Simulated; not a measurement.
Start from ZnF$_{2}$ in the rutile structure (space group P4_2/mnm, No. 136; a = 4.7173 Å, c = 3.1285 Å). Axes: x, y, z lie along a, b, c of the conventional cell.

Method: PBEsol, scalar-relativistic without spin-orbit coupling.

It is then changed as follows: the cell is compressed by 3.00 % along x with no lateral relaxation; the atoms relax in the strained cell.

Question: Predict the stress tensor and what it implies for the stiffness.

Answer: Stress of the strained cell less that of the base (GPa, compression positive):
```
   3.54    0.00    0.00
   0.00    3.10    0.00
   0.00    0.00    2.69
```

Then −Δσ_ii/ε with ε = -0.0300 gives secant stiffness values (nonlinear terms included at this strain): C11 ≈ 118 GPa, C12 ≈ 103 GPa and C13 ≈ 90 GPa.

As a check, the harmonic strain energy −½ V₀ Δσ:ε is 3.8 meV/atom; the computed energy rise is 4.0 meV/atom.

Whether these cells are dynamically stable was not tested.
